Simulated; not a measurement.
Output of an unnamed-code run (abridged):

```
WARN basis.ecutwfc = 420 eV, the default
WARN dft: RAYON_NUM_THREADS=1 ignored (pool sized by the plan → 1); use --threads N
Pseudopotentials: kind: paw
Pseudopotential: Ca, paw, valence charge 10
Pseudopotential: Cr, paw, valence charge 14
Pseudopotential: O, paw, valence charge 6
Crystal: 10 atoms, lattice volume = 113.698 Å³
Basis set: ecut = 420 eV, 2223 PW (Γ), exchange–correlation on 80×80×80 points (8 copies of the dense FFT grid, shifted against one another)
Bands: 55, of which v1, the nominal top of the filled ones, is band 42 counted from 1 (41 counted from 0)
Symmetry: 6 space group operations
Space group: R3c (ITA 161), of the structure as read, at distance tolerance 4.8e-5 Å
Magnetic group: BNS 161.69 (UNI 1299), of the structure as read, at distance tolerance 4.8e-5 Å
k-points: 19 of 125 (time reversal used)
PAW frozen core: Ca, regenerated for the run's functional, and the local potential with it
PAW frozen core: Cr, regenerated for the run's functional, and the local potential with it
PAW frozen core: O, regenerated for the run's functional, and the local potential with it
Initial density: superposition of atomic densities (chi_scale 0.1, normalization cell, long waves kept (reshape's long-wave potential 0.00 eV rms))
Starting moments: Σ|m| = 6 μB on 2 of 10 sites
Initial wavefunctions: pseudopotential atomic-orbital guess
Eigensolver: davidson
Functional: x = pbesol(κ = 0.804, μ = 0.12345679012345678), c = pbesol(β = 0.046)
SCF iter   1: F=—  HF=-13661.825795 eV  |F-HF|=—  |Δ(HF+E_count)|=         —  Δρ=6.66e-2 (↑6.66e-2 ↓3.75e-2)  dr2=1.54e1  dr2_m=6.32e-1  M=4.000 μB ∫|m|=4.538 μB  β_m=0.30  ethr=3.10e-3  ⟨swp⟩=8.1  Hψ=9109  notcnv=0
Mixer restart at iter 1: flushing history
all-band conjugate gradients solve this SCF's bands
preconditioner: auto → Kerker (q_TF=auto, 2.594 Å⁻¹)
spin=Collinear: Kerker preconditioning applied to the charge; magnetization (m = ρ↑ − ρ↓) channel mixes plain (no charge-response kernel on spin).
SCF iter   2: F=—  HF=-13660.594209 eV  |F-HF|=—  |Δ(HF+E_count)|=    1.23e0  Δρ=4.23e-2 (↑4.23e-2 ↓2.60e-2)  dr2=7.45e0  dr2_m=2.82e-1  M=4.000 μB ∫|m|=4.439 μB  β_m=0.55  ethr=3.10e-3  ⟨swp⟩=3.0  Hψ=4190  notcnv=0  defer=258
   [... lines left out ...]
SCF iter  12: F=—  HF=-13658.420265 eV  |F-HF|=—  |Δ(HF+E_count)|=   9.25e-5  S|Δr|=    0.00e0  Δρ=4.28e-4 (↑4.28e-4 ↓2.10e-4)  dr2=4.20e-4  dr2_m=1.89e-5  M=4.000 μB ∫|m|=4.520 μB  β_m=0.57  ethr=1.56e-8  ⟨swp⟩=3.2  Hψ=4143  notcnv=0  defer=192
SCF iter  13: F=—  HF=-13658.420220 eV  |F-HF|=—  |Δ(HF+E_count)|=   4.52e-5  S|Δr|=    0.00e0  Δρ=6.43e-5 (↑6.43e-5 ↓2.04e-5)  dr2=1.33e-6  dr2_m=1.51e-6  M=4.000 μB ∫|m|=4.520 μB  β_m=0.73  ethr=1.56e-8  ⟨swp⟩=2.0  Hψ=3532  notcnv=0  defer=192
SCF iter  14: F=—  HF=-13658.420222 eV  |F-HF|=—  |Δ(HF+E_count)|=   1.65e-6  S|Δr|=    0.00e0  Δρ=6.28e-6 (↑6.28e-6 ↓5.68e-6)  dr2=1.37e-7  dr2_m=1.57e-8  M=4.000 μB ∫|m|=4.520 μB  β_m=0.86  ethr=1.58e-9  ⟨swp⟩=2.0  Hψ=3489  notcnv=0  defer=192
SCF iter  15: F=-13658.420222 eV  HF=-13658.420222 eV  |F-HF|=5.66e-9  |Δ(HF+E_count)|=   1.54e-8  S|Δr|=    0.00e0  Δρ=3.27e-6 (↑3.27e-6 ↓1.39e-6)  dr2=2.16e-8  dr2_m=2.18e-9  M=4.000 μB ∫|m|=4.520 μB  ethr=1.19e-10  ⟨swp⟩=11.9  Hψ=8840  notcnv=0
SCF 1 converged in 15 iterations: F = -13658.420222 eV  dr2 = 2.16e-8
Stability not checked (fill_not_monotonic)
SCF converged after 15 iterations
Magnetization: 4.0000 μB (44.0000 up, 40.0000 down)
Absolute magnetization: 4.5264 μB (∫|ρ↑−ρ↓|, with the PAW one-centre terms)
Spin contamination: 0.1450 ħ² per cell (⟨S²⟩ above its minimum at these occupations)
Per-site moments (μB) at R_I (Å): [(0.0024867206692339456, 0.878440395720908), (0.0024867206692339196, 0.878440395720908), (1.7135494667031073, 0.7950931873814258), (1.7135494667031088, 0.7950931873814256), (-0.03202054913661241, [...]
Free energy (F): -13658.420222 eV
Harris-Foulkes:  -13658.420222 eV  (|F-HF|=5.66e-9)
Internal energy: -13658.410769 eV  (E = F + TS)
E sigma→0 (E₀):  -13658.417071 eV
Entropy (-TS):   -0.009452 eV (-0.945 meV/atom)
Fermi energy:    9.289819 eV
--- Per-component energies (eV) ---
  E_band       = -737.893323
  E_kinetic    = 2279.244370
  E_local      = -6429.084876  (includes V_loc(G=0)·N_el)
  E_nonlocal   = 575.183783
  E_hartree    = 2450.178510
  E_xc         = -984.531339
  E_vxc        = -1254.890144  (∫ρ·V_xc dr)
  E_paw        = -4915.082073  (= ΣΔE_a)
  E_vpaw       = -808.719187  (= ΣTr[D̂ρ^β])
  E_aug_tail   = 0.015350  (compensation charges beyond the density's cutoff)
  E_ewald      = -6635.103810
  E_core_change = 0.769315  (= ΣΔE_core)
  E_smearing   = -0.009452  (= −TS)
  E_closure    = -0.000000  (closes the sum)
  Σ components = -13658.420222   (vs F -13658.420222, Δ=0.00e0)
--- Forces (eV/Å), atoms counted from 1 ---
  atom   1  Ca     0.00000000    -0.00000002     0.52544996
  atom   2  Ca    -0.00000000    -0.00000002     0.52544996
  atom   3  Cr     0.00000000    -0.00000002     0.58030896
  atom   4  Cr    -0.00000000    -0.00000002     0.58030896
  atom   5  O     -0.56816320     1.89464147    -0.36855912
  atom   6  O     -1.35672603    -1.43936448    -0.36855924
  atom   7  O      1.92488924    -0.45527695    -0.36855920
   [... lines left out ...]
--- Stress (GPa, compression-positive) ---
       -5.128749       0.000000      -0.000000
        0.000000      -5.128749       0.000000
        0.000000       0.000000     -17.058185
  P = ⅓ Tr σ = -9.1052 GPa (-91.052 kbar)
  The stress holds the Pulay correction. Without it, at fixed plane waves, as pw.x and ABINIT print it: P = -9.7864 GPa
--- Band table (eV; the first three rows and the last of 38) ---
  k-point 0 ↑: bands = ["-63.9305", "-63.9299", "-35.3619", "-35.3525", "-35.3251", "-35.3251", "-35.3169", "-35.3169", "-28.3471", "-28.3122", "-10.3831", "-10.3831", "-10.0273", "-9.8893", "-9.8893", "-9.5597", "-8.8798", "-7.5469", "-7.5469", [...]
  k-point 1 ↑: bands = ["-63.9305", "-63.9299", "-35.3610", "-35.3534", "-35.3244", "-35.3243", "-35.3178", "-35.3177", "-28.3434", "-28.3153", "-10.3948", "-10.3767", "-10.0876", "-9.9739", "-9.9666", "-9.5784", "-8.5330", "-7.4963", "-7.4934", [...]
  k-point 2 ↑: bands = ["-63.9303", "-63.9301", "-35.3586", "-35.3557", "-35.3224", "-35.3223", "-35.3199", "-35.3198", "-28.3342", "-28.3236", "-10.4062", "-10.3819", "-10.2282", "-10.1352", "-9.8371", "-9.6898", "-7.9331", "-7.5327", "-7.3733", [...]
  k-point 18 ↓: bands = ["-61.7397", "-61.7397", "-33.2802", "-33.2794", "-33.1489", "-33.1482", "-33.1442", "-33.1435", "-28.3270", "-28.3247", "-10.4406", "-10.2938", "-10.2381", "-10.0728", "-9.8360", "-9.7305", "-7.9729", "-7.8323", "-7.3652", [...]
```

The structure:

```
CELL_PARAMETERS angstrom
      2.65155     1.53087     4.66834
     -2.65155     1.53087     4.66834
      0.00000    -3.06174     4.66834
ATOMIC_POSITIONS crystal
  Ca 0.28750 0.28750 0.28750
  Ca 0.78750 0.78750 0.78750
  Cr 0.01280 0.01280 0.01280
  Cr 0.51280 0.51280 0.51280
  O  0.74643 0.14093 0.36263
  O  0.36263 0.74643 0.14093
  O  0.14093 0.36263 0.74643
  O  0.86263 0.64093 0.24643
  O  0.24643 0.86263 0.64093
  O  0.64093 0.24643 0.86263
```
Moments meant for the start (each program seeds them in its own way; μB, in the order of the atoms Ca Ca Cr Cr O O O O O O): 0.0 0.0 3.0 3.0 0.0 0.0 0.0 0.0 0.0 0.0.

Task: Reconstruct the input of this run.

Result: Other spellings and defaults could give the same log, and not every line can be read from it. The input that was run (DFT, PBEsol, plane waves, default PAW files made with PBE):

Unnamed-code input:
```yaml
crystal:
  lattice:
    - [2.651547, 1.530871, 4.668341]
    - [-2.651547, 1.530871, 4.668341]
    - [0.000000, -3.061743, 4.668341]
  atoms:
    - { symbol: Ca, position: [0.287500, 0.287500, 0.287500] }
    - { symbol: Ca, position: [0.787500, 0.787500, 0.787500] }
    - { symbol: Cr, position: [0.012800, 0.012800, 0.012800], spin: 3.0 }
    - { symbol: Cr, position: [0.512800, 0.512800, 0.512800], spin: 3.0 }
    - { symbol: O, position: [0.746430, 0.140930, 0.362630] }
    - { symbol: O, position: [0.362630, 0.746430, 0.140930] }
    - { symbol: O, position: [0.140930, 0.362630, 0.746430] }
    - { symbol: O, position: [0.862630, 0.640930, 0.246430] }
    - { symbol: O, position: [0.246430, 0.862630, 0.640930] }
    - { symbol: O, position: [0.640930, 0.246430, 0.862630] }
kpoints:
  mp_grid: { grid: [5, 5, 5] }
hamiltonian:
  xc: pbesol
  pseudopotentials: { kind: paw }
magnetization:
  spin_polarized: true
scf:
  occupations: { method: cold, width: 0.136 }
output:
  forces: true
  eigenvalues: true
  stress: true
```

The starting cell was generated: these elements placed on a structure prototype, without a prior relaxation; it need not be a known phase or ordering of this composition. The magnetic order is the one reached from the typed start; others were not searched systematically. With a pressure of about -9 GPa the cell is away from its equilibrium volume at this level. Forces in this geometry exceed 1 eV/Å. The unnamed code's pressure includes its estimate of the finite-basis (Pulay) stress. Without the estimate this run gives -9.79 GPa.

The unnamed code is a quantum-chemistry and plane-wave program.
